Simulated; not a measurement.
**SnSe, pressure series**

Consider SnSe in the GeS type structure (space group Pnma, No. 62).

```
CELL_PARAMETERS angstrom
     11.23008     0.00000     0.00000
      0.00000     4.11174     0.00000
      0.00000     0.00000     4.23722
ATOMIC_POSITIONS crystal
  Sn 0.61668 0.75000 0.57229
  Sn 0.88332 0.25000 0.07229
  Sn 0.38332 0.25000 0.42771
  Sn 0.11668 0.75000 0.92771
  Se 0.35902 0.75000 0.98071
  Se 0.14098 0.25000 0.48071
  Se 0.64098 0.25000 0.01929
  Se 0.85902 0.75000 0.51929
```

Cell and atoms are relaxed at each pressure.

Computed with PBEsol-D3(BJ)/PAW, no spin-orbit coupling.

Computed cases, in order: 0 GPa (base); pressure 1.8 GPa; pressure 4.2 GPa; pressure 9 GPa; pressure 18 GPa; pressure 30 GPa; pressure 45 GPa; pressure 60 GPa.

Q: Between which two neighbouring cases does the band gap open or close?

A: Between 0 GPa (base) (0.21 eV) and pressure 1.8 GPa (zero). The whole series: 0 GPa (base): 0.21 eV; pressure 1.8 GPa: zero; pressure 4.2 GPa: zero; pressure 9 GPa: zero; pressure 18 GPa: zero; pressure 30 GPa: zero; pressure 45 GPa: zero; pressure 60 GPa: zero.

The mesh was chosen for an insulator and is coarse for the gapless case. From pressure 60 GPa on, the axis ratios lie over 15 % from the base's, so the cell there is far from its starting form. Load acts through the strain it causes; cell and atoms are relaxed under it. Stability against distortions was not tested. No other phases were tried under pressure. All final runs are without spin polarisation. Between 1.8 GPa and 4.2 GPa the symmetry rises from Pnma to Cmcm while the cell lengths change smoothly, so the gap is already zero in the Pnma form. Between 45 GPa and 60 GPa the cell changes shape abruptly, still in Cmcm. The D3 term's C6 switches between coordination references near this geometry, which can add small steps to energies. A zero or small gap of SnSe can be the functional's error rather than a property of the material.
